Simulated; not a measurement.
Consider GaSb in the zinc blende structure (space group F-43m, No. 216).

```xyz
2
Lattice="0.0000 3.1067 3.1067 3.1067 0.0000 3.1067 3.1067 3.1067 0.0000" Properties=species:S:1:pos:R:3 pbc="T T T"
Ga     0.0000     0.0000     0.0000
Sb     1.5534     1.5534     1.5534
```

Cartesian axes are those of the cell as printed.

Level of theory: PBE, PAW, cutoff 420 eV, spin-orbit coupling left out.

Strains are applied to the cell and any free atomic positions relax; under biaxial strain the out-of-plane vector relaxes too.

One change was made to it. Results:

The volume per atom drops by 0.193 Å³ to 29.79 Å³; the pressure (mean of the normal stresses, compression positive) goes from zero to 0.3 GPa; the energy goes up by 0.4 meV/atom.

Question: Name the change that was made.
A) biaxial strain −2.50 %, plane normal [111], relaxed out of plane
B) biaxial strain −1.25 %, plane normal [111], relaxed out of plane
C) biaxial strain −0.42 %, plane normal [111], relaxed out of plane

Answer: C, biaxial strain −0.42 %, plane normal [111], relaxed out of plane. For comparison, the energy relative to the base in the other runs: biaxial strain −1.25 %, plane normal [111], relaxed out of plane gives +3.2 meV/atom; biaxial strain −2.50 %, plane normal [111], relaxed out of plane gives +13 meV/atom.

Stability against distortions was not tested. All final runs are without spin polarisation.
